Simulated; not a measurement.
Consider PtS2 in the CdI2 type structure (space group P-3m1, No. 164; layered, stacked along the Cartesian z axis).

```
PtS2
1.0
    3.58364     0.00000     0.00000
   -1.79182     3.10352     0.00000
    0.00000     0.00000     4.65679
Pt S
1 2
Direct
  0.00000   0.00000   0.00000
  0.66667   0.33333   0.25897
  0.33333   0.66667   0.74103
```

Cartesian axes are those of the cell as printed.

All numbers come from PBE-D3(BJ) (PAW, scalar-relativistic without spin-orbit coupling).

Strains are applied to the cell and any free atomic positions relax; under biaxial strain the out-of-plane vector relaxes too.

One change was made to it. Results:

The volume per atom stays 17.26 Å³; the band gap goes from zero to 0.39 eV.

**Question.** Name the change that was made.
A. biaxial strain +2.00 %, plane normal [001], relaxed out of plane
B. biaxial strain −0.50 %, plane normal [001], relaxed out of plane
C. biaxial strain −3.00 %, plane normal [001], relaxed out of plane

**Answer.** C, biaxial strain −3.00 %, plane normal [001], relaxed out of plane. For comparison, the band gap in the other runs: biaxial strain −0.50 %, plane normal [001], relaxed out of plane gives zero; biaxial strain +2.00 %, plane normal [001], relaxed out of plane gives zero.

Spin-orbit coupling, missing from the scalar runs, can matter with Pt. Stability against distortions was not tested. All final runs are without spin polarisation. Gaps under 0.05 eV, about the width of the smearing, are given as zero. The zero or small gap of PtS2 can change with the level of theory.
